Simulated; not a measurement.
Surface energy of the (21-32) surface of hcp Re in its 1x1 cell, outermost plane spacing 0.56 Å in the ideal cut, worked from total energies, which count from the potentials' own zero.

Level of theory: PBE (plane waves to 420 eV, PAW).

Slab: 26 atoms, 10.7 Å thick at the start; k 8x6x1, smearing 0.1 eV, dipole-corrected; all atoms relaxed; start symmetry kept, larger cells not searched; no spin, no spin-orbit, no U.

```
quantity                                               value
-------------------------------------------  ---------------
slab, Re26                                   -282554.4793 eV
bulk cell, Re2, on the slab's in-plane mesh   -21736.1537 eV
area of one face                                   35.511 Å²
```

**Question.** What surface energy follows, as the mean over the slab's two faces?

**Answer.** the slab holds N = 13 bulk cells, so E(slab) − N·E(bulk) = 15.519 eV. Divided by 2A = 71.02 Å² this is 218.5 meV/Å², and with 1 eV/Å² = 16.02 J/m², γ = 3.50 J/m².
